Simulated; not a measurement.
GaP (F-43m), PBEsol, rigid bands run with an electronic-structure code: N_c = 4.10e19 cm⁻³ at 300 K and an electron conductivity mass of 0.344 mₑ.

### Question
For 1e17 electrons per cm³ at 300 K, place the Fermi level, estimate the Seebeck coefficient of a parabolic band with constant τ, and give mobility and conductivity for τ = 50 fs.

### Answer
The level lies k_BT ln(N_c/n) = 0.156 eV below the conduction-band minimum. S ≈ −(k_B/e)[ln(N_c/n) + 5/2] = -734 μV/K, against -726 μV/K from the full bands (mean over directions). μ = eτ/m = 256 cm²/(V·s) and σ = neμ = 4.10 S/cm. τ is assumed, not computed.

Band transport and this doping are assumed; polarons and phonon drag are left out. Spin-orbit coupling is left out.
